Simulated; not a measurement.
Start of a relaxation of (BeTe)6/(ZnSe)12 zinc blende (110) superlattice on ZnSe:

```yaml
crystal:
  lattice:
    - [4.05397, 0.00000, 0.00000]
    - [0.00000, 5.73216, 0.00000]
    - [0.00000, 0.00000, 36.19755]
  atoms:
    - { symbol: Be, position: [0.00000, 0.00000, 0.00000] }
    - { symbol: Te, position: [0.50000, 0.25000, 0.00000] }
    - { symbol: Be, position: [0.50000, 0.50000, 0.05467] }
    - { symbol: Te, position: [0.00000, 0.75000, 0.05467] }
    - { symbol: Be, position: [0.00000, 0.00000, 0.10934] }
    - { symbol: Te, position: [0.50000, 0.25000, 0.10934] }
    - { symbol: Be, position: [0.50000, 0.50000, 0.16401] }
    - { symbol: Te, position: [0.00000, 0.75000, 0.16401] }
    - { symbol: Be, position: [0.00000, 0.00000, 0.21868] }
    - { symbol: Te, position: [0.50000, 0.25000, 0.21868] }
    - { symbol: Be, position: [0.50000, 0.50000, 0.27336] }
    - { symbol: Te, position: [0.00000, 0.75000, 0.27336] }
    - { symbol: Zn, position: [0.00000, 0.00000, 0.32869] }
    - { symbol: Se, position: [0.50000, 0.25000, 0.32869] }
    - { symbol: Zn, position: [0.50000, 0.50000, 0.38469] }
    - { symbol: Se, position: [0.00000, 0.75000, 0.38469] }
    - { symbol: Zn, position: [0.00000, 0.00000, 0.44069] }
    - { symbol: Se, position: [0.50000, 0.25000, 0.44069] }
    - { symbol: Zn, position: [0.50000, 0.50000, 0.49668] }
    - { symbol: Se, position: [0.00000, 0.75000, 0.49668] }
    - { symbol: Zn, position: [0.00000, 0.00000, 0.55268] }
    - { symbol: Se, position: [0.50000, 0.25000, 0.55268] }
    - { symbol: Zn, position: [0.50000, 0.50000, 0.60868] }
    - { symbol: Se, position: [0.00000, 0.75000, 0.60868] }
    - { symbol: Zn, position: [0.00000, 0.00000, 0.66468] }
    - { symbol: Se, position: [0.50000, 0.25000, 0.66468] }
    - { symbol: Zn, position: [0.50000, 0.50000, 0.72067] }
    - { symbol: Se, position: [0.00000, 0.75000, 0.72067] }
    - { symbol: Zn, position: [0.00000, 0.00000, 0.77667] }
    - { symbol: Se, position: [0.50000, 0.25000, 0.77667] }
    - { symbol: Zn, position: [0.50000, 0.50000, 0.83267] }
    - { symbol: Se, position: [0.00000, 0.75000, 0.83267] }
    - { symbol: Zn, position: [0.00000, 0.00000, 0.88867] }
    - { symbol: Se, position: [0.50000, 0.25000, 0.88867] }
    - { symbol: Zn, position: [0.50000, 0.50000, 0.94467] }
    - { symbol: Se, position: [0.00000, 0.75000, 0.94467] }
```

The numbers are results of PBE (plane waves to 420 eV, PAW), not measurements. Scalar-relativistic, without spin–orbit coupling. Its k-point mesh 6×4×1, Fermi–Dirac width 0.01 eV.

Held fixed: cell quantities a, b, angles; free forces relaxed under 0.02 eV/Å.

**Question.** What does it relax into, and how much energy is released?

**Answer.** The energy falls by 0.474 eV, and the end has space group Pmn2_1, which the start had and the run cannot lower.

```yaml
crystal:
  lattice:
    - [4.05397, 0.00000, 0.00000]
    - [0.00000, 5.73216, 0.00000]
    - [0.00000, 0.00000, 36.22778]
  atoms:
    - { symbol: Be, position: [0.00000, 0.97241, 0.99794] }
    - { symbol: Te, position: [0.50000, 0.21822, 0.00068] }
    - { symbol: Be, position: [0.50000, 0.47230, 0.05493] }
    - { symbol: Te, position: [0.00000, 0.71979, 0.05354] }
    - { symbol: Be, position: [0.00000, 0.97186, 0.10869] }
    - { symbol: Te, position: [0.50000, 0.21987, 0.10968] }
    - { symbol: Be, position: [0.50000, 0.47186, 0.16467] }
    - { symbol: Te, position: [0.00000, 0.71987, 0.16367] }
    - { symbol: Be, position: [0.00000, 0.97230, 0.21842] }
    - { symbol: Te, position: [0.50000, 0.21979, 0.21981] }
    - { symbol: Be, position: [0.50000, 0.47241, 0.27542] }
    - { symbol: Te, position: [0.00000, 0.71822, 0.27268] }
    - { symbol: Zn, position: [0.00000, 0.01115, 0.32928] }
    - { symbol: Se, position: [0.50000, 0.26468, 0.32777] }
    - { symbol: Zn, position: [0.50000, 0.51529, 0.38422] }
    - { symbol: Se, position: [0.00000, 0.76516, 0.38551] }
    - { symbol: Zn, position: [0.00000, 0.01541, 0.44130] }
    - { symbol: Se, position: [0.50000, 0.26546, 0.44046] }
    - { symbol: Zn, position: [0.50000, 0.51472, 0.49658] }
    - { symbol: Se, position: [0.00000, 0.76470, 0.49701] }
    - { symbol: Zn, position: [0.00000, 0.01480, 0.55291] }
    - { symbol: Se, position: [0.50000, 0.26486, 0.55262] }
    - { symbol: Zn, position: [0.50000, 0.51465, 0.60860] }
    - { symbol: Se, position: [0.00000, 0.76467, 0.60880] }
    - { symbol: Zn, position: [0.00000, 0.01465, 0.66475] }
    - { symbol: Se, position: [0.50000, 0.26467, 0.66456] }
    - { symbol: Zn, position: [0.50000, 0.51480, 0.72045] }
    - { symbol: Se, position: [0.00000, 0.76486, 0.72074] }
    - { symbol: Zn, position: [0.00000, 0.01472, 0.77678] }
    - { symbol: Se, position: [0.50000, 0.26470, 0.77634] }
    - { symbol: Zn, position: [0.50000, 0.51541, 0.83205] }
    - { symbol: Se, position: [0.00000, 0.76546, 0.83290] }
    - { symbol: Zn, position: [0.00000, 0.01529, 0.88914] }
    - { symbol: Se, position: [0.50000, 0.26516, 0.88784] }
    - { symbol: Zn, position: [0.50000, 0.51115, 0.94407] }
    - { symbol: Se, position: [0.00000, 0.76468, 0.94559] }
```
